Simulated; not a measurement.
```yaml
crystal:
  lattice:
    - [0.00000, 2.43806, 2.47463]
    - [2.43806, 0.00000, 2.47463]
    - [2.43806, 2.43806, 0.00000]
  atoms:
    - { symbol: Be, position: [0.00000, 0.00000, 0.00000] }
    - { symbol: S, position: [0.25000, 0.25000, 0.25000] }
```

No spin polarisation.

The values are results of PBE (PAW, no spin-orbit coupling), not measurements. Γ-centred 12×12×12 mesh, Fermi–Dirac width 0.05 eV.

Predict the smallest direct gap, gap character, pressure and valence-band top at Γ.

The smallest direct gap is 5.53 eV and the gap character is indirect, Γ → X. The pressure (mean of the normal stresses, compression positive) is -13.5 kbar and the valence-band top at Γ (three highest levels, from the VBM) is 0.00, 0.00, -0.08 eV.

The cells carry an imposed strain or load. Whether these cells are dynamically stable was not tested. The cell was made from BeS in the zinc blende structure (space group F-43m, No. 216) by this change: uniaxial strain ε_zz = +1.50 %.
